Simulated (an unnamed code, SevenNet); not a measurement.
How the lattice parameter c of Ga (model structure, started from the lonsdaleite type, P6/mmm, No. 191, 2 atoms in the primitive cell, whose c is given; the 4-atom cell that was run is twice as long along c) moves with the method

No measured value is used here.

| level (code) | value (Å) |
|---|---|
| SevenNet-0 | 2.720 |
| SevenNet-l3i5 | 2.652 |
| LDA (unnamed code) | 2.669 |
| PBE (unnamed code) | 2.759 |
| PBEsol (unnamed code) | … |
| r²SCAN (unnamed code) | … |

### Question
Some entries are withheld; supply them.

### Answer

- PBEsol (unnamed code), value (Å): 2.701
- r²SCAN (unnamed code), value (Å): 2.723

Cutoffs differ between the levels. The unnamed code's density-functional and Hartree–Fock values are scalar-relativistic unless marked +SOC, with PAW data made under PBE.

Machine-learned potentials (SevenNet-0, SevenNet-l3i5) are trained on DFT data: a solid inside that data is no test of them.

A model structure was made by putting elements into a prototype or built by hand; it is no filed structure, need not be a known phase, and can be a saddle point held by its symmetry.
